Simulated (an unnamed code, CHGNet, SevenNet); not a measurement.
1T (CdI2-type) CaI2: properties by level of theory

```tsv
level (code)	lattice parameter a (Å)	c axis length (Å)
CHGNet-r²SCAN (CHGNet)	4.612	7.157
SevenNet-0 (SevenNet)	…	7.626
PBE (unnamed code)	4.543	7.835
PBEsol (unnamed code)	4.434	…
PBE-D3(BJ) (unnamed code)	4.434	6.925
r²SCAN+rVV10 (unnamed code)	4.467	…
```

Some entries are withheld; supply them.


- SevenNet-0 (SevenNet), lattice parameter a (Å): 4.579
- PBEsol (unnamed code), c axis length (Å): 7.092
- r²SCAN+rVV10 (unnamed code), c axis length (Å): 6.974

Caveats: the cell comes from a level without a dispersion term, which matters for the spacing of layers, chains or molecules (PBE, PBEsol). The unnamed code's density-functional and Hartree–Fock values are scalar-relativistic unless marked +SOC, with PAW data made under PBE.

Computed values are for the static lattice.
